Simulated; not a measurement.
## Stacking variants in Sb2Te3

Take Sb2Te3 in the Bi2Te3 type structure (space group R-3m, No. 166; a = 4.2764 Å, c = 29.8258 Å (hexagonal axes)) as the base.

Each stacking is fully relaxed; a/√3 is a third of the long diagonal of a hexagonal layer's cell, and shifts in brackets are in units of the in-plane vectors.

Calculations: PBE-D3(BJ), no spin-orbit coupling, earlier PAW set.

Notes on the quantities. band gap: uncertain: the edges found look like a band crossing or inverted bands; the base alone; energy relative to the base: σ→0; to 0.01 eV only: unlike meshes or grids.

```json
[
 {"variant": "base", "band gap": "0.09 eV", "shortest interatomic distance": "3.005 Å", "density": "6.61 g/cm³", "energy relative to the base": "0.00 eV/atom"},
 {"variant": "two layers a cell, second turned by 180° and shifted by a/√3 one way, start P6_3mc", "band gap": "0.14 eV", "shortest interatomic distance": "2.996 Å", "density": "6.54 g/cm³", "energy relative to the base": "+0.01 eV/atom"},
 {"variant": "one layer a cell, next layer not shifted, start P-3m1", "band gap": "0.09 eV", "shortest interatomic distance": "2.997 Å", "density": "6.45 g/cm³", "energy relative to the base": "+0.01 eV/atom"},
 {"variant": "two layers a cell, second shifted by a/√3 one way, start P-3m1", "band gap": "0.24 eV", "shortest interatomic distance": "2.996 Å", "density": "6.29 g/cm³", "energy relative to the base": "+0.02 eV/atom"},
 {"variant": "one layer a cell, next layer shifted by a/√3 one way, start R-3m", "band gap": "0.44 eV", "shortest interatomic distance": "2.993 Å", "density": "6.02 g/cm³", "energy relative to the base": "+0.04 eV/atom"},
 {"variant": "two layers a cell, second turned by 180° and not shifted, start P6_3/mmc", "band gap": "0.39 eV", "shortest interatomic distance": "2.993 Å", "density": "6.00 g/cm³", "energy relative to the base": "+0.05 eV/atom"}
]
```

With Sb and Te present, leaving out spin-orbit coupling can change the band edges. Stability against distortions was not tested. The zero or small gap of Sb2Te3 can change with the level of theory.
